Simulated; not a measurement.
We consider Cs₃Sb (Fm-3m, No. 225, 4 atoms in the cell; start mp-10378), described by PBEsol+SOC (PAW).

Run with plane-wave cutoff 520 eV, 8×8×8 k mesh, Fermi–Dirac smearing 0.01 eV, PAW data made under PBE.

Cell (relaxed with PBEsol):

```
CELL_PARAMETERS angstrom
      0.00000     4.51513     4.51513
      4.51513     0.00000     4.51513
      4.51513     4.51513     0.00000
ATOMIC_POSITIONS crystal
  Cs 0.75000 0.75000 0.75000
  Cs 0.25000 0.25000 0.25000
  Cs 0.50000 0.50000 0.50000
  Sb 0.00000 0.00000 0.00000
```

Give the computed band gap, smallest direct gap on the k points sampled and direct gap at Γ.


band gap: 0.75 eV (indirect)
smallest direct gap on the k points sampled: 1.01 eV
direct gap at Γ: 1.16 eV

The computed numbers hold no vibrational or temperature effects.

A start named mp-… is a Materials Project structure, which need not be a measured phase.
